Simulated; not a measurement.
Ru vacancy + Ru vacancy in hcp Ru. Method: PBE, PAW (plane waves to 420 eV).

The input as run:

Input:
```yaml
crystal:
  lattice:
    - [8.16420279, 0.0, 0.0]
    - [0.0, 9.42720936, 0.0]
    - [0.0, 0.0, 8.58608768]
  atoms:
    - { symbol: Ru, position: [0.1616737732, 0.0872952606, 0.3737187085] }
    - { symbol: Ru, position: [0.1616737732, 0.4127047394, 0.1262812915] }
    - { symbol: Ru, position: [0.0, 0.1709216319, 0.6250282711] }
    - { symbol: Ru, position: [0.0, 0.3290783681, 0.8749717289] }
    - { symbol: Ru, position: [0.1620118819, 0.0846938305, 0.875117184] }
    - { symbol: Ru, position: [0.1620118819, 0.4153061695, 0.624882816] }
    - { symbol: Ru, position: [0.0, 0.665355201, 0.1247914594] }
    - { symbol: Ru, position: [0.0, 0.834644799, 0.3752085406] }
    - { symbol: Ru, position: [0.1652398541, 0.5820357802, 0.3759781908] }
    - { symbol: Ru, position: [0.1652398541, 0.9179642198, 0.1240218092] }
    - { symbol: Ru, position: [0.0, 0.6656213304, 0.6255792165] }
    - { symbol: Ru, position: [0.0, 0.8343786696, 0.8744207835] }
    - { symbol: Ru, position: [0.1664296929, 0.5814662561, 0.8756315034] }
    - { symbol: Ru, position: [0.1664296929, 0.9185337439, 0.6243684966] }
    - { symbol: Ru, position: [0.3352805868, 0.1661893891, 0.1245263526] }
    - { symbol: Ru, position: [0.3352805868, 0.3338106109, 0.3754736474] }
    - { symbol: Ru, position: [0.5, 0.0823033709, 0.3750578854] }
    - { symbol: Ru, position: [0.5, 0.4176966291, 0.1249421146] }
    - { symbol: Ru, position: [0.331300068, 0.1669206398, 0.6240978791] }
    - { symbol: Ru, position: [0.331300068, 0.3330793602, 0.8759021209] }
    - { symbol: Ru, position: [0.5, 0.0832815377, 0.8740201027] }
    - { symbol: Ru, position: [0.5, 0.4167184623, 0.6259798973] }
    - { symbol: Ru, position: [0.3295994077, 0.6663552074, 0.1256971171] }
    - { symbol: Ru, position: [0.3295994077, 0.8336447926, 0.3743028829] }
    - { symbol: Ru, position: [0.5, 0.5842198677, 0.3751221264] }
    - { symbol: Ru, position: [0.5, 0.9157801323, 0.1248778736] }
    - { symbol: Ru, position: [0.3328749218, 0.6671353345, 0.6249916589] }
    - { symbol: Ru, position: [0.3328749218, 0.8328646655, 0.8750083411] }
    - { symbol: Ru, position: [0.5, 0.5832024886, 0.8747765216] }
    - { symbol: Ru, position: [0.5, 0.9167975114, 0.6252234784] }
    - { symbol: Ru, position: [0.6647194132, 0.1661893891, 0.1245263526] }
    - { symbol: Ru, position: [0.6647194132, 0.3338106109, 0.3754736474] }
    - { symbol: Ru, position: [0.8383262268, 0.0872952606, 0.3737187085] }
    - { symbol: Ru, position: [0.8383262268, 0.4127047394, 0.1262812915] }
    - { symbol: Ru, position: [0.668699932, 0.1669206398, 0.6240978791] }
    - { symbol: Ru, position: [0.668699932, 0.3330793602, 0.8759021209] }
    - { symbol: Ru, position: [0.8379881181, 0.0846938305, 0.875117184] }
    - { symbol: Ru, position: [0.8379881181, 0.4153061695, 0.624882816] }
    - { symbol: Ru, position: [0.6704005923, 0.6663552074, 0.1256971171] }
    - { symbol: Ru, position: [0.6704005923, 0.8336447926, 0.3743028829] }
    - { symbol: Ru, position: [0.8347601459, 0.5820357802, 0.3759781908] }
    - { symbol: Ru, position: [0.8347601459, 0.9179642198, 0.1240218092] }
    - { symbol: Ru, position: [0.6671250782, 0.6671353345, 0.6249916589] }
    - { symbol: Ru, position: [0.6671250782, 0.8328646655, 0.8750083411] }
    - { symbol: Ru, position: [0.8335703071, 0.5814662561, 0.8756315034] }
    - { symbol: Ru, position: [0.8335703071, 0.9185337439, 0.6243684966] }
  host:
    repeats: [3, 2, 2]
    atoms:
      - { symbol: Ru, position: [0.0, 0.3332256, 0.25] }
      - { symbol: Ru, position: [0.0, 0.6667744, 0.75] }
      - { symbol: Ru, position: [0.5, 0.1667744, 0.75] }
      - { symbol: Ru, position: [0.5, 0.8332256, 0.25] }
basis:
  ecutwfc: 420
  ecutrho_ratio: 4
  xc_grid: 2
kpoints:
  mp_grid: { grid: [4, 4, 4], shift: [0.5, 0.5, 0.5] }
hamiltonian:
  xc: pbe
  dispersion: none
  pseudopotentials: { kind: paw }
scf:
  n_extra_bands: 83
  occupations: { method: fermi_dirac, width: 0.05 }
checkpoint:
  read: qp0m0.run
  write: qp0m0.mesh.run
  write_every: 1000
  write_wavefunctions: false
output:
  forces: true
  eigenvalues: true
  eigenstates:
    kpoints:
      - [0.0, 0.0, 0.0]
    e_range: [-1.0, 1.0]
    localisation: true
```

Log, shortened and rounded:

```
WARN dft: RAYON_NUM_THREADS=8 ignored (pool sized by the plan → 8); use --threads N
Pseudopotentials: kind: paw
Pseudopotential: Ru, paw, valence charge 16
Functional definition: PBE
Crystal: 46 atoms, lattice volume = 660.834 Å³
Basis set: ecut = 420 eV, 12969 PW (Γ), exchange–correlation on 120×128×120 points (8 copies of the dense FFT grid, shifted against one another)
Bands: 451, of which v1, the nominal top of the filled ones, is band 368 counted from 1 (367 counted from 0)
Symmetry: 4 space group operations
Space group: P2/m (ITA 10), of the structure as read, at distance tolerance 8.7e-5 Å
k-points: 16 of 64
Initial density: read from a saved state, or passed on in memory by an earlier SCF of this step, an earlier step, the calling program or the single point that …
Stability of the state it starts from, as read at its close in the unpolarized treatment …
Initial wavefunctions: pseudopotential atomic-orbital guess
Eigensolver: davidson
Functional: x = pbe(κ = 0.804, μ = 0.219515), c = pbe(β = 0.066725)
iter 1 solved again at ethr=1.57e-7 eV; its pass at ethr=3.10e-3 eV (dr2=1.16e-3 eV) is discarded
SCF iter   1: F=—  HF=-270414.434768 eV  |F-HF|=—  |Δ(HF+E_count)|=         —  Δρ=1.44e-6  dr2=5.01e-8  ethr=1.57e-7  ⟨swp⟩=4.0  Hψ=44787  notcnv=0
all-band conjugate gradients solve this SCF's bands
preconditioner: auto → Kerker (q_TF=auto, 2.778 Å⁻¹)
SCF iter   2: F=—  HF=-270414.434926 eV  |F-HF|=—  |Δ(HF+E_count)|=   1.58e-4  Δρ=7.69e-7  dr2=4.30e-9  ethr=6.80e-12  ⟨swp⟩=3.2  Hψ=35503  notcnv=0
SCF iter   3: F=-270414.434926 eV  HF=-270414.434926 eV  |F-HF|=6.98e-10  |Δ(HF+E_count)|=  1.75e-10  Δρ=4.85e-7  dr2=2.06e-9  ethr=1.00e-12  ⟨swp⟩=1.0  Hψ=14496  notcnv=0
SCF 1 converged in 3 iterations: F = -270414.434926 eV  dr2 = 2.06e-9
NSCF: frozen V_eff on 1 k-points
SCF converged after 3 iterations
Free energy (F): -270414.434926 eV
Harris-Foulkes:  -270414.434926 eV  (|F-HF|=6.98e-10)
Internal energy: -270414.057391 eV  (E = F + TS)
E sigma→0 (E₀):  -270414.246158 eV
Entropy (-TS):   -0.377535 eV (-8.207 meV/atom)
Fermi energy:    21.945031 eV
--- Per-component energies (eV) ---
  E_band       = -3522.287022
  E_kinetic    = 23613.447509
  E_local      = -64200.177739  (includes V_loc(G=0)·N_el)
  E_nonlocal   = 15779.689046
  E_hartree    = 21230.601499
  E_xc         = -8749.001832
  E_vxc        = -10982.310286  (∫ρ·V_xc dr)
  E_paw        = -159191.608418  (= ΣΔE_a)
  E_vpaw       = -10194.128596  (= ΣTr[D̂ρ^β])
  E_aug_tail   = -0.008647  (compensation charges beyond the density's cutoff)
  E_ewald      = -98896.998810
  E_smearing   = -0.377535  (= −TS)
  E_closure    = 0.000000  (closes the sum)
  Σ components = -270414.434926   (vs F -270414.434926, Δ=0.00e0)
  [band-id]    e_kinetic+e_local+e_nonlocal+2·e_hartree+e_vxc+e_vpaw+e_augmentation_tail = -3522.285714   (vs E_band -3522.287022, Δ=1.31e-3)
--- Forces (eV/Å), atoms counted from 1 ---
  atom   1  Ru    -0.00838107     0.00466369     0.00146659
  atom   2  Ru    -0.00838107    -0.00466369    -0.00146659
  atom   3  Ru     0.00000000    -0.00318811     0.00194619
  atom   4  Ru     0.00000000     0.00318811    -0.00194619
  atom   5  Ru    -0.00306626    -0.00150190     0.00374646
  atom   6  Ru    -0.00306626     0.00150190    -0.00374646
  atom   7  Ru     0.00000000     0.00812963    -0.00654074
  atom   8  Ru     0.00000000    -0.00812963     0.00654074
  atom   9  Ru    -0.00269665     0.00391489     0.00479421
  atom  10  Ru    -0.00269665    -0.00391489    -0.00479421
  atom  11  Ru     0.00000000    -0.00180865    -0.00235702
  atom  12  Ru     0.00000000     0.00180865     0.00235702
  atom  13  Ru    -0.00249270     0.00067361     0.00226435
  atom  14  Ru    -0.00249270    -0.00067361    -0.00226435
  atom  15  Ru     0.00082166     0.00293356    -0.00318513
  atom  16  Ru     0.00082166    -0.00293356     0.00318513
  atom  17  Ru     0.00000000    -0.00411784    -0.00252787
  atom  18  Ru     0.00000000     0.00411784     0.00252787
  atom  19  Ru    -0.00235976    -0.00097790    -0.00426600
  atom  20  Ru    -0.00235976     0.00097790     0.00426600
  atom  21  Ru     0.00000000    -0.00410487     0.00029703
  atom  22  Ru     0.00000000     0.00410487    -0.00029703
  atom  23  Ru     0.00195904     0.00131040     0.00288341
  atom  24  Ru     0.00195904    -0.00131040    -0.00288341
  atom  25  Ru     0.00000000     0.00418970    -0.00838692
  atom  26  Ru     0.00000000    -0.00418970     0.00838692
  atom  27  Ru     0.00068232    -0.00325870     0.00315778
  atom  28  Ru     0.00068232     0.00325870    -0.00315778
  atom  29  Ru     0.00000000    -0.00173533    -0.00254699
  atom  30  Ru     0.00000000     0.00173533     0.00254699
  atom  31  Ru    -0.00082166     0.00293356    -0.00318513
  atom  32  Ru    -0.00082166    -0.00293356     0.00318513
  atom  33  Ru     0.00838107     0.00466369     0.00146659
  atom  34  Ru     0.00838107    -0.00466369    -0.00146659
  atom  35  Ru     0.00235976    -0.00097790    -0.00426600
  atom  36  Ru     0.00235976     0.00097790     0.00426600
  atom  37  Ru     0.00306626    -0.00150190     0.00374646
  atom  38  Ru     0.00306626     0.00150190    -0.00374646
  atom  39  Ru    -0.00195904     0.00131040     0.00288341
  atom  40  Ru    -0.00195904    -0.00131040    -0.00288341
  atom  41  Ru     0.00269665     0.00391489     0.00479421
  atom  42  Ru     0.00269665    -0.00391489    -0.00479421
  atom  43  Ru    -0.00068232    -0.00325870     0.00315778
  atom  44  Ru    -0.00068232     0.00325870    -0.00315778
  atom  45  Ru     0.00249270     0.00067361     0.00226435
  atom  46  Ru     0.00249270    -0.00067361    -0.00226435
  max |Σ_I F_I| component: 6.07e-18 eV/Å
--- Band table (eV; the first three rows and the last of 16) ---
  k-point 0: bands = [bands 357 to 378 of 451] ["21.3344", "21.3978", "21.4281", "21.4971", "21.5274", "21.6134", "21.6767", "21.8411", "21.8991", "21.9086", "21.9830", "22.0222", "22.0488", "22.1023", "22.1361", "22.2139", "22.2438", "22.2645", "22.2830", "22.3803", "22.4219", "22.4356"]
  k-point 1: bands = [bands 357 to 378 of 451] ["21.6205", "21.6634", "21.6893", "21.7087", "21.7529", "21.7720", "21.8042", "21.8534", "21.8702", "21.8789", "21.9067", "21.9322", "21.9516", "21.9945", "22.0714", "22.0739", "22.0980", "22.1595", "22.2137", "22.2878", "22.3196", "22.3413"]
  k-point 2: bands = [bands 357 to 378 of 451] ["21.6021", "21.6603", "21.6985", "21.7064", "21.7259", "21.7542", "21.7799", "21.8033", "21.8680", "21.9063", "21.9484", "21.9621", "21.9688", "21.9932", "22.0332", "22.0509", "22.1098", "22.1525", "22.2443", "22.2863", "22.3034", "22.3362"]
  k-point 15: bands = [bands 357 to 378 of 451] ["21.1705", "21.1940", "21.2429", "21.2769", "21.3481", "21.4327", "21.4724", "21.5709", "21.5944", "21.7165", "21.7628", "21.8699", "21.9470", "22.0197", "22.0539", "22.0777", "22.1621", "22.2037", "22.2313", "22.2854", "22.3667", "22.4646"]
```
